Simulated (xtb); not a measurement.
xtb 6.7.1, GFN2-xTB: Ta(NMe)(Cl)(OiPr)2 (C[N]=[Ta]([Cl])([O]C(C)C)[O]C(C)C), 29 atoms. The geometry is a generated start, not checked to be a minimum at this level.

```
Item                                                                                                           Result
------------------------  -------------------------------------------------------------------------------------------
method                                                                                                       GFN2-xTB
--acc                                                                                                     1 (default)
--etemp (K)                                                                                             300 (default)
detailed input (--input)  none: ANC optimiser, Lindh (1995) Hessian, microcycle=20, maxdispl=1.0, hlow=0.01 (default)
basis functions                                                                                                    77
valence electrons                                                                                                  74
```

```xyz
29

Ta    -0.1485     0.6501     1.0709
N     -1.9094     0.3780     0.9116
C     -3.2920     0.1677     0.6995
H     -3.4507    -0.4922    -0.1624
H     -3.7539    -0.2977     1.5775
H     -3.8058     1.1167     0.5045
Cl     0.2278     1.3426     3.1924
O      0.7557    -0.9656     0.8607
C      0.6586    -2.3434     0.6820
C     -0.2861    -2.9341     1.7349
C      2.0452    -2.9893     0.7603
H      0.2329    -2.5236    -0.3226
H      0.1336    -2.7796     2.7273
H     -0.4275    -3.9971     1.5662
H     -1.2455    -2.4224     1.6780
H      2.6983    -2.5676     0.0004
H      2.4819    -2.8008     1.7391
H      1.9680    -4.0613     0.6049
O      0.4512     1.9877    -0.0812
C      0.2770     2.5802    -1.3257
C      0.1150     1.4803    -2.3815
C      1.4569     3.4984    -1.6584
H     -0.6500     3.1823    -1.2942
H      1.0425     0.9138    -2.4604
H     -0.1272     1.9098    -3.3496
H     -0.6823     0.8071    -2.0635
H      1.5558     4.2681    -0.8979
H      2.3781     2.9203    -1.6893
H      1.3005     3.9715    -2.6238
```

Charge 0 and multiplicity 1 are set for this test and not shown to be the ground state.

The structure is relaxed from this start with --opt LEVEL for the levels crude, sloppy, loose, lax, normal, tight, vtight, extreme, once each. Up to the end of the extreme run atoms move by at most 3.7 Å along an axis.

Question: Choose the cheapest level whose final energy lies within 5 meV of that of extreme.

Answer: tight: 176 cycles against 268, ending 0.40 meV above.

| level | cycles | energy above the extreme run (meV) | gradient norm (eV/Å) |
|---|---|---|---|
| crude | 1 | 160 | 0.14 |
| sloppy | 1 | 160 | 0.14 |
| loose | 1 | 160 | 0.14 |
| lax | 2 | 160 | 0.057 |
| normal | 26 | 140 | 0.041 |
| tight | 176 | 0.40 | 0.0082 |
| vtight | 185 | 0.36 | 0.0021 |
| extreme | 268 | — | 0.0019 |
